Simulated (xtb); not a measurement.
xtb 6.7.1, GFN2-xTB: C[N]([Al]([OH])[OH])[Si](C)(C)C, 23 atoms. The geometry is a generated start, not checked to be a minimum at this level.

```
Quantity                   Value
-----------------  -------------
run flags                 --grad
method                  GFN2-xTB
--acc                1 (default)
--etemp (K)        300 (default)
basis functions               62
valence electrons             54
```

```xyz
23

Si    -0.7528    -0.0251     0.3191
C     -1.2079     1.6215     1.1760
C     -1.2141     0.0718    -1.5293
C     -1.6761    -1.4561     1.1773
N      0.9432    -0.3500     0.1980
C      1.6926    -0.8551     1.3381
Al     1.5795     0.3376    -1.3805
O      2.2861    -0.6435    -2.5068
O      1.6258     1.9784    -1.5136
H     -0.8790     1.6354     2.2106
H     -2.2798     1.7956     1.1718
H     -0.7303     2.4550     0.6692
H     -1.5480    -0.8795    -1.9324
H     -0.2866     0.3517    -2.0650
H     -1.9645     0.8213    -1.7544
H     -1.4955    -1.4449     2.2465
H     -2.7472    -1.3708     1.0287
H     -1.3645    -2.4231     0.7973
H      1.8294    -0.0888     2.1068
H      1.1700    -1.6995     1.7936
H      2.6778    -1.1887     1.0160
H      2.4679    -1.5084    -2.8393
H      1.8738     2.8649    -1.7275
```

One run each on 1 thread. Values of broydamp tried: 0.02, 0.05, 0.1, 0.2, 0.4 (default), 0.6, 0.8, 1.

Q: Which value of broydamp needs the fewest SCC iterations, and what happens away from it?

A: Fewest SCC iterations, within one of each other: 0.4 (default) with 14, 0.6 with 15, 0.8 with 15. The count rises to 24 at 0.02. All converge to one solution.

```json
[
 {"broydamp": "0.02", "SCC iterations": "24", "end": "same solution"},
 {"broydamp": "0.05", "SCC iterations": "21", "end": "same solution"},
 {"broydamp": "0.1", "SCC iterations": "19", "end": "same solution"},
 {"broydamp": "0.2", "SCC iterations": "16", "end": "same solution"},
 {"broydamp": "0.4 (default)", "SCC iterations": "14", "end": "same solution"},
 {"broydamp": "0.6", "SCC iterations": "15", "end": "same solution"},
 {"broydamp": "0.8", "SCC iterations": "15", "end": "same solution"},
 {"broydamp": "1", "SCC iterations": "16", "end": "same solution"}
]
```
